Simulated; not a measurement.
A 65-atom cell of Ti interstitial in rock-salt TiC, charge 0, off equilibrium (a step of a relaxation). These are PBE, PAW (plane waves to 420 eV) values and carry that method's errors. 4×4×4 shifted k-points, no spin polarisation. The relaxation began from host sites. No random moves were made, so the site's symmetry is held. Other starts of this defect can end lower.

```
65
Lattice="8.666 0.000 0.000 0.000 8.666 0.000 0.000 0.000 8.666" Properties=species:S:1:pos:R:3 pbc="T T T"
Ti     0.000     0.000     0.000
Ti     0.000     2.167     2.167
Ti     2.167     0.000     2.167
Ti     2.167     2.167     0.000
C      0.000     0.000     2.167
C      0.000     2.167     0.000
C      2.167     0.000     0.000
C      2.167     2.167     2.167
Ti     0.000     0.000     4.333
Ti     0.000     2.167     6.500
Ti     2.167     0.000     6.500
Ti     2.167     2.167     4.333
C      0.000     0.000     6.500
C      0.000     2.167     4.333
C      2.167     0.000     4.333
C      2.167     2.167     6.500
Ti     0.000     4.333     0.000
Ti     0.000     6.500     2.167
Ti     2.167     4.333     2.167
Ti     2.167     6.500     0.000
C      0.000     4.333     2.167
C      0.000     6.500     0.000
C      2.167     4.333     0.000
C      2.167     6.500     2.167
Ti     0.000     4.333     4.333
Ti     0.000     6.500     6.500
Ti     2.167     4.333     6.500
Ti     2.167     6.500     4.333
C      0.000     4.333     6.500
C      0.000     6.500     4.333
C      2.167     4.333     4.333
C      2.167     6.500     6.500
Ti     4.333     0.000     0.000
Ti     4.333     2.167     2.167
Ti     6.500     0.000     2.167
Ti     6.500     2.167     0.000
C      4.333     0.000     2.167
C      4.333     2.167     0.000
C      6.500     0.000     0.000
C      6.500     2.167     2.167
Ti     4.333     0.000     4.333
Ti     4.333     2.167     6.500
Ti     6.500     0.000     6.500
Ti     6.500     2.167     4.333
C      4.333     0.000     6.500
C      4.333     2.167     4.333
C      6.500     0.000     4.333
C      6.500     2.167     6.500
Ti     4.333     4.333     0.000
Ti     4.333     6.500     2.167
Ti     6.500     4.333     2.167
Ti     6.500     6.500     0.000
C      4.333     4.333     2.167
C      4.333     6.500     0.000
C      6.500     4.333     0.000
C      6.500     6.500     2.167
Ti     4.333     4.333     4.333
Ti     4.333     6.500     6.500
Ti     6.500     4.333     6.500
Ti     6.500     6.500     4.333
C      4.333     4.333     6.500
C      4.333     6.500     4.333
C      6.500     4.333     4.333
C      6.500     6.500     6.500
Ti     1.083     1.083     1.083
```

Problem. Which atoms (counted from 1) feel the largest forces, and how much energy is released by the end of this relaxation?

Solution. 
| atom | Fx | Fy | Fz | size (eV/Å) |
|---|---|---|---|---|
| Ti1 | -6.45 | -6.45 | -6.45 | 11.16 |
| Ti2 | -6.45 | 6.45 | 6.45 | 11.16 |
| Ti3 | 6.45 | -6.45 | 6.45 | 11.16 |
| Ti4 | 6.45 | 6.45 | -6.45 | 11.16 |
Relaxation lowers the energy by 8.84 eV.
